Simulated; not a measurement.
Consider the surface energy of the Na4C36 stack, the mean of its two faces, with the listed reservoirs for the atoms in excess. Reaction: 36 C (graphite) + 4 Na (bcc) → cell A.

Cell A: a stack of composition Na4C36 built on C (graphite, P6₃/mmc) (0001), with 36 atoms on that crystal's sites, 40 atoms, hexagonal cell of 7.39 Å (47.4 Å²), symmetry P6/mmm within 0.02 Å, 6.7 Å thick under 14 Å of vacuum, in-plane vectors held at the crystal's, which may strain the added film; planes from bottom to top: C18 | Na4 | C18, in three parts with no bond between them, 3.3 Å apart at the widest; spin state with PBE: run without spin, k-point mesh 6×6×1.
```xyz
40
Lattice="7.3950 0.0000 0.0000 -3.6975 6.4042 0.0000 0.0000 0.0000 20.5563" Properties=species:S:1:pos:R:3 pbc="T T T"
C      0.0000     1.4232     6.9270
C      1.2325     0.7116     6.9270
C     -1.2323     3.5580     6.9297
C      0.0000     2.8462     6.9296
C     -2.4650     5.6926     6.9270
C     -1.2326     4.9811     6.9296
C      2.4649     1.4231     6.9296
C      3.6975     0.7118     6.9297
C      1.2323     3.5580     6.9297
C      2.4652     2.8462     6.9297
C      0.0000     5.6924     6.9297
C      1.2326     4.9811     6.9296
C      4.9301     1.4231     6.9296
C      6.1624     0.7116     6.9270
C      3.6975     3.5581     6.9296
C      4.9298     2.8462     6.9297
C      2.4650     5.6926     6.9270
C      3.6975     4.9810     6.9270
Na     0.0000     0.0000    10.2781
Na    -1.8487     3.2021    10.2781
Na     3.6975     0.0000    10.2781
Na     1.8487     3.2021    10.2781
C      0.0000     1.4232    13.6293
C      1.2325     0.7116    13.6293
C     -1.2323     3.5580    13.6265
C      0.0000     2.8462    13.6267
C     -2.4650     5.6926    13.6293
C     -1.2326     4.9811    13.6267
C      2.4649     1.4231    13.6267
C      3.6975     0.7118    13.6265
C      1.2323     3.5580    13.6265
C      2.4652     2.8462    13.6265
C      0.0000     5.6924    13.6265
C      1.2326     4.9811    13.6267
C      4.9301     1.4231    13.6267
C      6.1624     0.7116    13.6293
C      3.6975     3.5581    13.6267
C      4.9298     2.8462    13.6265
C      2.4650     5.6926    13.6293
C      3.6975     4.9810    13.6293
```

Reference: C (graphite, P6₃/mmc), 36 atoms in the cell, the relaxed perfect crystal repeated, atoms not moved again, k-point mesh 6×6×5 on the run's own vectors.

Reference: Na (bcc, Im-3m), 1 atom in the cell, k-point mesh 20×20×20 on the run's own vectors. Conventional cell: a = b = c = 4.083 Å, α = β = γ = 90.00°.

All numbers come from an electronic-structure code, plane waves with PAW, the program's default PAW set, cutoff 420 eV, 500 eV for r2SCAN. The structures are at rest with PBE+D3(BJ), within the held lattices; other levels are single points on them. Neutral cells; Fermi-Dirac smearing of at most 0.10 eV in the solids, energies taken to zero width. The lattices are those relaxed with PBE+D3(BJ) or held as stated, so at other levels the solids can be strained, which adds to the spread. Larger cells are relaxed from a start prepared with the learned potential CHGNet, on a coarser mesh till forces fall under 0.03 eV/Å, which some starts already meet. A dispersion term (D3(BJ), or D4 for r2SCAN) was computed beside these levels and is taken off wherever the name lacks it. Nuclei at rest; no vibrational terms. The structures are the rest points that the relaxations reached, not proven lowest. No correction for cell size. Cell A has symmetry P6/mmm within 0.02 Å and got no random move, so less symmetric positions, which may lie lower, weren't tried.

Task: What is the computed value (PBE)?

Result: 0.05 J/m², for 36 C (graphite) + 4 Na (bcc) → cell A.

Task: What do the other levels give, and how wide is the spread?

Result: 
| Method | value (J/m²) | less PBE |
|---|---|---|
| PBE+D3(BJ) | 0.34 | 0.29 |
| r2SCAN | 0.18 | 0.13 |

The levels shown span 0.29 J/m², from PBE (0.05) to PBE+D3(BJ) (0.34).
